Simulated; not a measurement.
# Thickness series in TiSe2

The reference is TiSe2 in the CdI2 type structure (space group P-3m1, No. 164; a = 3.543 Å, c = 6.075 Å; layered, stacked along the Cartesian z axis).

Free-standing slabs (3 atom(s) a layer) normal to the stacking axis with 15 Å of vacuum; in-plane cell relaxed.

The values are results of r2SCAN+rVV10, no spin-orbit coupling, not measurements.

Candidates:
(a) 4 layers
(b) 1 layer
(c) 3 layers
(d) 2 layers

Q: Order them by thickness between the outermost nuclei, highest first.

A: (a) 4 layers (21.32 Å), (c) 3 layers (15.24 Å), (d) 2 layers (9.15 Å), (b) 1 layer (3.05 Å)

Whether these cells are dynamically stable was not tested. All final runs are without spin polarisation.
